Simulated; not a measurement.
Output of an unnamed-code run (abridged):

```
WARN the atoms were moved onto the symmetric positions of the space group found under crystal.symmetry.tolerance 1.0e-5 (fractional …
WARN basis.ecutwfc = 420 eV, the default
WARN dft: RAYON_NUM_THREADS=1 ignored (pool sized by the plan → 1); use --threads N
Pseudopotentials: kind: paw
Pseudopotential: Hg, paw, valence charge 20
Pseudopotential: Se, paw, valence charge 16
Crystal: 6 atoms, lattice volume = 160.754 Å³
Basis set: ecut = 420 eV, 3123 PW (Γ), exchange–correlation on 60×60×144 points (8 copies of the dense FFT grid, shifted against one another)
Bands: 65, of which v1, the nominal top of the filled ones, is band 54 counted from 1 (53 counted from 0)
Symmetry: 6 space group operations
Space group: P3221 (ITA 154), of the structure as read, at distance tolerance 5.4e-5 Å
k-points: 10 of 50 (time reversal used)
PAW frozen core: Hg, regenerated for the run's functional, and the local potential with it
PAW frozen core: Se, regenerated for the run's functional, and the local potential with it
Initial density: superposition of atomic densities (neutral atoms: chi_scale 0, normalization atom), corrected by the library's trained network
Initial wavefunctions: pseudopotential atomic-orbital guess
Eigensolver: davidson
Functional: x = pbesol(κ = 0.804, μ = 0.12345679012345678), c = pbesol(β = 0.046)
SCF iter   1: F=—  HF=-57277.682392 eV  |F-HF|=—  |Δ(HF+E_count)|=         —  Δρ=2.23e-3  dr2=1.05e-2  ethr=1.77e-3  ⟨swp⟩=5.8  Hψ=2283  notcnv=0  defer=10
all-band conjugate gradients solve this SCF's bands
preconditioner: auto → Resta (q_TF=auto, 2.553 Å⁻¹)
SCF iter   2: F=—  HF=-57277.683698 eV  |F-HF|=—  |Δ(HF+E_count)|=   1.31e-3  Δρ=1.23e-3  dr2=2.99e-3  ethr=9.75e-6  ⟨swp⟩=2.0  Hψ=1170  notcnv=0  defer=17
SCF iter   3: F=—  HF=-57277.683395 eV  |F-HF|=—  |Δ(HF+E_count)|=   3.03e-4  Δρ=3.93e-4  dr2=3.44e-4  ethr=2.76e-6  ⟨swp⟩=2.4  Hψ=839  notcnv=0  defer=17
SCF iter   4: F=—  HF=-57277.683461 eV  |F-HF|=—  |Δ(HF+E_count)|=   6.56e-5  Δρ=1.40e-4  dr2=3.78e-5  ethr=3.18e-7  ⟨swp⟩=2.0  Hψ=885  notcnv=0  defer=17
SCF iter   5: F=—  HF=-57277.683493 eV  |F-HF|=—  |Δ(HF+E_count)|=   3.19e-5  Δρ=4.77e-5  dr2=4.28e-6  ethr=3.50e-8  ⟨swp⟩=2.0  Hψ=846  notcnv=0  defer=17
SCF iter   6: F=—  HF=-57277.683495 eV  |F-HF|=—  |Δ(HF+E_count)|=   1.83e-6  Δρ=1.40e-5  dr2=3.04e-7  ethr=3.96e-9  ⟨swp⟩=2.0  Hψ=1035  notcnv=0  defer=17
SCF iter   7: F=-57277.683495 eV  HF=-57277.683495 eV  |F-HF|=1.29e-8  |Δ(HF+E_count)|=   4.30e-7  Δρ=2.56e-6  dr2=1.30e-8  ethr=9.26e-11  ⟨swp⟩=9.5  Hψ=2905  notcnv=0
SCF 1 converged in 7 iterations: F = -57277.683495 eV  dr2 = 1.30e-8
SCF converged after 7 iterations
Free energy (F): -57277.683495 eV
Harris-Foulkes:  -57277.683495 eV  (|F-HF|=1.29e-8)
Internal energy: -57277.683495 eV  (E = F + TS)
E sigma→0 (E₀):  -57277.683495 eV
Fermi energy:    9.691792 eV
--- Per-component energies (eV) ---
  E_band       = -2558.865544
  E_kinetic    = 2165.761886
  E_local      = -16392.258763  (includes V_loc(G=0)·N_el)
  E_nonlocal   = -1547.897593
  E_hartree    = 7485.616063
  E_xc         = -965.337094
  E_vxc        = -1077.308939  (∫ρ·V_xc dr)
  E_paw        = -35005.877164  (= ΣΔE_a)
  E_vpaw       = -678.393450  (= ΣTr[D̂ρ^β])
  E_aug_tail   = 0.000894  (compensation charges beyond the density's cutoff)
  E_ewald      = -13021.703028
  E_core_change = 4.011305  (= ΣΔE_core)
  E_smearing   = -0.000000  (= −TS)
  E_closure    = 0.000000  (closes the sum)
  Σ components = -57277.683495   (vs F -57277.683495, Δ=0.00e0)
--- Forces (eV/Å), atoms counted from 1 ---
  atom   1  Hg    -0.00740373    -0.00000000    -0.00000000
  atom   2  Hg     0.00370186    -0.00641182     0.00000000
  atom   3  Hg     0.00370186     0.00641182     0.00000000
  atom   4  Se     0.42547614     0.00000003    -0.00000000
  atom   5  Se    -0.21273809     0.36847313     0.00000000
  atom   6  Se    -0.21273804    -0.36847316    -0.00000000
  max |Σ_I F_I| component: 5.55e-17 eV/Å
--- Stress (GPa, compression-positive) ---
        0.808024      -0.000000      -0.000000
       -0.000000       0.808024       0.000000
       -0.000000       0.000000       0.795804
  P = ⅓ Tr σ = 0.8040 GPa (8.040 kbar)
  The stress holds the Pulay correction. Without it, at fixed plane waves, as pw.x and ABINIT print it: P = 0.7765 GPa
--- Band table (eV; the first three rows and the last of 10) ---
  k-point 0: bands = ["-105.3229", "-105.3229", "-105.3229", "-53.8543", "-53.8543", "-53.8537", "-53.6631", "-53.6630", "-53.6630", "-53.6471", "-53.6471", "-53.6468", "-38.1228", "-38.1228", "-38.1219", "-38.1200", "-38.1199", "-38.1199", [...]
  k-point 1: bands = ["-105.3229", "-105.3229", "-105.3229", "-53.8545", "-53.8539", "-53.8539", "-53.6631", "-53.6631", "-53.6629", "-53.6472", "-53.6469", "-53.6469", "-38.1231", "-38.1222", "-38.1222", "-38.1200", "-38.1200", "-38.1198", [...]
  k-point 2: bands = ["-105.3229", "-105.3229", "-105.3229", "-53.8543", "-53.8543", "-53.8537", "-53.6632", "-53.6630", "-53.6630", "-53.6471", "-53.6471", "-53.6469", "-38.1228", "-38.1228", "-38.1219", "-38.1200", "-38.1199", "-38.1199", [...]
  k-point 9: bands = ["-105.3229", "-105.3229", "-105.3229", "-53.8545", "-53.8540", "-53.8539", "-53.6633", "-53.6632", "-53.6631", "-53.6471", "-53.6470", "-53.6470", "-38.1232", "-38.1222", "-38.1222", "-38.1199", "-38.1199", "-38.1198", [...]
```

The structure:

```
CELL_PARAMETERS angstrom
      4.32718     0.00000     0.00000
     -2.16359     3.74745     0.00000
      0.00000     0.00000     9.91337
ATOMIC_POSITIONS crystal
  Hg 0.71980 0.00000 0.66667
  Hg 0.00000 0.71980 0.33333
  Hg 0.28020 0.28020 0.00000
  Se 0.48890 0.00000 0.16667
  Se 0.00000 0.48890 0.83333
  Se 0.51110 0.51110 0.50000
```

Q: Reconstruct the input of this run.

A: Other spellings and defaults could give the same log, and not every line can be read from it. The input that was run (DFT, PBEsol, plane waves, default PAW files made with PBE):

Unnamed-code input:
```yaml
# HgSe
crystal:
  lattice:
    - [4.327179, 0.000000, 0.000000]
    - [-2.163590, 3.747448, 0.000000]
    - [0.000000, 0.000000, 9.913365]
  atoms:
    - { symbol: Hg, position: [0.719800, 0.000000, 0.666667] }
    - { symbol: Hg, position: [0.000000, 0.719800, 0.333333] }
    - { symbol: Hg, position: [0.280200, 0.280200, 0.000000] }
    - { symbol: Se, position: [0.488900, 0.000000, 0.166667] }
    - { symbol: Se, position: [0.000000, 0.488900, 0.833333] }
    - { symbol: Se, position: [0.511100, 0.511100, 0.500000] }
kpoints:
  mp_grid: { grid: [5, 5, 2] }
hamiltonian:
  xc: pbesol
  pseudopotentials: { kind: paw }
scf:
  occupations: { method: gaussian, width: 0.05 eV }
output:
  forces: true
  eigenvalues: true
  stress: true
```

The starting cell was generated: these elements placed on a structure prototype, without a prior relaxation; it need not be a known phase or ordering of this composition. Its lattice was rescaled by a random factor within 2.5 % of one. Spin-orbit coupling is off. The unnamed code's pressure includes its estimate of the finite-basis (Pulay) stress.

The unnamed code is a quantum-chemistry and plane-wave program.
